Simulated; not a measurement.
Results of PBEsol (PAW) for Bi4Te3 (R-3m, No. 166, 7 atoms in the cell; start COD 9011203).

Numerical settings: plane-wave cutoff 520 eV, 10×10×10 k mesh, Fermi–Dirac smearing 0.01 eV, scalar-relativistic PAW data made under PBE.

Cell (relaxed at this level):

```yaml
crystal:
  lattice:
    - [2.21958, 1.28147, 13.83153]
    - [-2.21958, 1.28147, 13.83153]
    - [0.00000, -2.56295, 13.83153]
  atoms:
    - { symbol: Bi, position: [0.71422, 0.71422, 0.71422] }
    - { symbol: Bi, position: [0.28578, 0.28578, 0.28578] }
    - { symbol: Bi, position: [0.14666, 0.14666, 0.14666] }
    - { symbol: Bi, position: [0.85334, 0.85334, 0.85334] }
    - { symbol: Te, position: [0.00000, 0.00000, 0.00000] }
    - { symbol: Te, position: [0.42194, 0.42194, 0.42194] }
    - { symbol: Te, position: [0.57806, 0.57806, 0.57806] }
```

Q: Estimate the band gap, smallest direct gap on the k points sampled and direct gap at Γ that the calculation returns.

A: 
- band gap: 0.03 eV (under three smearing widths, so not firm)
- smallest direct gap on the k points sampled: 0.12 eV
- direct gap at Γ: 0.95 eV

Note: the relaxation could not lower the start's symmetry, so a distorted cell can lie lower.

Spin–orbit coupling is not included; it can close the smallest gap of 0.03 eV.

Computed values are for the static lattice.

It cost roughly 80 core-seconds of CPU time.
